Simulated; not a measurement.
**CdTe (Fm-3m): band-structure transport figures**

```
CELL_PARAMETERS angstrom
      0.00000     2.99836     2.99836
      2.99836     0.00000     2.99836
      2.99836     2.99836     0.00000
ATOMIC_POSITIONS crystal
  Cd 0.00000 0.00000 0.00000
  Te 0.50000 0.50000 0.50000
```

Level of theory: PBEsol, rigid bands (plane waves, PAW, scalar-relativistic). Cell: cell and atoms relaxed with PBEsol.

The density of states at the Fermi level comes out as 1.19 states/(eV·cell), both spins. The bare Sommerfeld coefficient is 1.40 mJ/(mol of atoms·K²), the drude plasma energy is 4.2 eV and the root-mean-square Fermi velocity comes out as 5.5e5 m/s. The resistivity times τ comes out as 28 ×10⁻²² Ω·m·s.

A metal at this level (no band gap); rigid bands, thermally averaged at 300 K, both spins. Spin-orbit coupling is left out. τ is one relaxation time for all states.

CdTe (Fm-3m) is not the form stable at room temperature and pressure; it is a metastable, high-pressure, high- or low-temperature or hypothetical form.
